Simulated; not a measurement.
## FeS2: response to strain

The reference is FeS$_{2}$ (space group Pnnm, No. 58; a = 4.367 Å, b = 5.333 Å, c = 3.344 Å; non-magnetic). Axes: x, y, z lie along a, b, c of the conventional cell.

Strains are applied to the cell and any free atomic positions relax; under biaxial strain the out-of-plane vector relaxes too.

Level of theory: PBEsol/PAW, spin-orbit coupling left out.

Notes on the quantities. pressure: mean of the normal stresses, compression positive.

| change | shortest interatomic distance | band gap | pressure |
|---|---|---|---|
| base | 2.192 Å | 0.92 eV | 0.00 GPa |
| biaxial strain −2.67 %, plane normal [001], relaxed out of plane | … | 1.09 eV | 7.72 GPa |
| biaxial strain −2.06 %, plane normal [001], relaxed out of plane | 2.153 Å | 1.08 eV | … |
| biaxial strain −1.75 %, plane normal [001], relaxed out of plane | … | 1.07 eV | 4.85 GPa |
| biaxial strain +4.24 %, plane normal [001], relaxed out of plane | 2.228 Å | … | -8.80 GPa |
| isotropic strain −4.58 % | 2.088 Å | 1.10 eV | 33.97 GPa |
| isotropic strain +0.69 % | 2.208 Å | 0.87 eV | -3.42 GPa |

Question: What belongs in the blanks?

Answer: 
- biaxial strain −2.67 %, plane normal [001], relaxed out of plane, shortest interatomic distance: 2.142 Å
- biaxial strain −2.06 %, plane normal [001], relaxed out of plane, pressure: 5.79 GPa
- biaxial strain −1.75 %, plane normal [001], relaxed out of plane, shortest interatomic distance: 2.159 Å
- biaxial strain +4.24 %, plane normal [001], relaxed out of plane, band gap: 0.54 eV

Stability against distortions was not tested. Seeded moments were not kept for the base. All final runs are without spin polarisation.
